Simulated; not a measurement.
## HfO2: uniaxial strain ε_zz = −1.43 %

Take HfO₂ in the fluorite structure (space group Fm-3m, No. 225; a = 5.059 Å) as the base. Axes: x, y, z lie along the cube axes.

The change: the cell is compressed by 1.43 % along z with no lateral relaxation, atoms relaxed at fixed cell.

Level of theory: plane-wave PAW DFT at the r2SCAN level (unnamed code 500 eV), scalar-relativistic without spin-orbit coupling, earlier PAW set. k-mesh 11×11×11 (Γ-centred); smearing 0.05 eV (Fermi–Dirac).

The volume per atom drops by 0.154 Å³ (10.79 Å³ → 10.63 Å³) and the space group becomes I4/mmm (No. 139) (base: Fm-3m (No. 225)). The shortest interatomic distance shrinks by 0.0104 Å to 2.180 Å and the energy increases by 4.2 meV/atom. The band gap decreases by 0.077 eV (4.30 eV → 4.23 eV) and the gap runs from M (valence band) to X (conduction band), with the direct gap at M almost equal. The electron mass goes from 1.0 mₑ along k, 0.75 mₑ across (at X) to 1.2 mₑ along k, 0.74 mₑ across (at X) and the hole mass becomes 0.28 mₑ along k, 2.7 mₑ across (at M) (base: 0.28 mₑ along k, 2.9 mₑ across (at X)). The stress (xx, yy, zz, yz, xz, xy; compression positive) amounts to (1.63, 1.63, 8.83, 0.00, 0.00, 0.00) GPa.

Final structure:

```
CELL_PARAMETERS angstrom
      0.00000     2.52945     2.49327
      2.52945     0.00000     2.49327
      2.52945     2.52945     0.00000
ATOMIC_POSITIONS crystal
  Hf 0.00000 0.00000 0.00000
  O  0.25000 0.25000 0.25000
  O  0.75000 0.75000 0.75000
```

Spin-orbit coupling, missing from the scalar runs, can matter with Hf. Masses are band curvatures over ±0.01 Å⁻¹ around the edge. Along k means along the line from Γ to the band edge. Whether these cells are dynamically stable was not tested. This is not the structure that HfO2 has at room temperature and ambient pressure. k-point labels follow each cell's own Brillouin zone.
